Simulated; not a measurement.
zinc blende CdS, (001) cell, strained to BeTe (CdS held in this type, which need not be the stable form; held in plane at the lattice of BeTe): strain -4.41 and -4.41 % in plane, +5.99 % along the normal after relaxing.

```yaml
crystal:
  lattice:
    - [4.00514, 0.00000, 0.00000]
    - [0.00000, 4.00514, 0.00000]
    - [0.00000, 0.00000, 6.28060]
  atoms:
    - { symbol: Cd, position: [0.00000, 0.00000, 0.00000] }
    - { symbol: S, position: [0.50000, 0.00000, 0.25000] }
    - { symbol: Cd, position: [0.50000, 0.50000, 0.50000] }
    - { symbol: S, position: [0.00000, 0.50000, 0.75000] }
```

Methods: PBE (plane waves to 420 eV, PAW); r2SCAN (plane waves to 500 eV, PAW); PBE with spin-orbit coupling (plane waves to 420 eV, PAW); HSE06 (plane waves to 420 eV, PAW). Geometries and values that name no level are of the first. Values not marked SOC have no spin–orbit coupling; PBE gaps are too small against experiment. Its k-point mesh 8×8×5, Fermi–Dirac width 0.01 eV. HSE06 ran on meshes of its own (5×5×3); its edges and gaps are taken over the mesh and over extra points off it, mostly where PBE has its edges.

All levels ran on one geometry.

| level | mesh | gap (eV) | valence edge over the mean potential (eV) | conduction edge (eV) |
|---|---|---|---|---|
| PBE | 8×8×5 | 0.97 | 1.27 | 2.24 |
| r2SCAN | 8×8×5 | 1.42 | 1.01 | 2.42 |
| HSE06 | 5×5×3 | 1.98 | 0.63 | 2.60 |
| PBE+SOC | 8×8×5 | 0.95 | 1.29 | 2.24 |
